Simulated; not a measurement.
Total g(r) from a molecular-dynamics run [in the run: Γ point only, which a denser mesh shifts by 0.1 GPa in pressure and 0.01 eV/Å in forces]. Computed with PBE (plane waves, PAW).

(r (Å), g(r)): (1.02, 0.00); (1.14, 0.00); (1.26, 0.00); (1.38, 0.00); (1.50, 0.00); (1.62, 0.00); (1.74, 0.00); (1.86, 6.22); (1.98, 1.64); (2.10, 0.00); (2.22, 0.00); (2.34, 0.00); (2.46, 0.00); (2.58, 0.00); (2.70, 0.00); (2.82, 0.00); (2.94, 0.21); (3.06, 5.76); (3.18, 2.75); (3.30, 0.04); (3.42, 0.04); (3.54, 1.77); (3.66, 4.15); (3.78, 0.42); (3.90, 0.00); (4.02, 0.00); (4.14, 0.01); (4.26, 0.36)

**Question.** Which system gave this curve?
A. MoSi2 (C11b type), crystal, 303 K, 1.9 GPa
B. AlN (zinc blende; a metastable form), crystal, 313 K, 3.9 GPa
C. Si (diamond structure), crystal, 1338 K
D. SiO2 (α-quartz start), crystal, 585 K

**Answer.** B, AlN (zinc blende; a metastable form), crystal, 313 K, 3.9 GPa
